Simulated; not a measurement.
A structure of Rh-slab on Ru-slab (a run towards one local minimum of the spacing) (facing Rh atop Ru, held by symmetry; layers strained to one cell) off equilibrium:

```
CELL_PARAMETERS angstrom
      2.66752     0.00000     0.00000
     -1.33376     2.31014     0.00000
      0.00000     0.00000    33.56100
ATOMIC_POSITIONS crystal
  Ru 0.33333 0.66667 0.26817
  Ru 0.66667 0.33333 0.33178
  Ru 0.33333 0.66667 0.39540
  Ru 0.66667 0.33333 0.45901
  Rh 0.66667 0.33333 0.53625
  Rh 0.00000 0.00000 0.60145
  Rh 0.33333 0.66667 0.66665
  Rh 0.66667 0.33333 0.73185
```

All values below come from PBE+D3(BJ) (plane waves to 420 eV, PAW). No spin–orbit coupling; the runs are not spin-polarised. Its k-point mesh 18×18×1, Fermi–Dirac width 0.05 eV. A dipole correction is on.

Question: What forces act on the atoms (eV/Å, in the order given)?

Answer: 
```json
[
 {"atom": "Ru1", "Fx": "0.000", "Fy": "0.000", "Fz": "0.319"},
 {"atom": "Ru2", "Fx": "0.000", "Fy": "0.000", "Fz": "-0.228"},
 {"atom": "Ru3", "Fx": "0.000", "Fy": "0.000", "Fz": "0.206"},
 {"atom": "Ru4", "Fx": "0.000", "Fy": "0.000", "Fz": "0.461"},
 {"atom": "Rh5", "Fx": "0.000", "Fy": "0.000", "Fz": "-0.825"},
 {"atom": "Rh6", "Fx": "0.000", "Fy": "0.000", "Fz": "0.047"},
 {"atom": "Rh7", "Fx": "0.000", "Fy": "0.000", "Fz": "0.158"},
 {"atom": "Rh8", "Fx": "0.000", "Fy": "0.000", "Fz": "-0.138"}
]
```
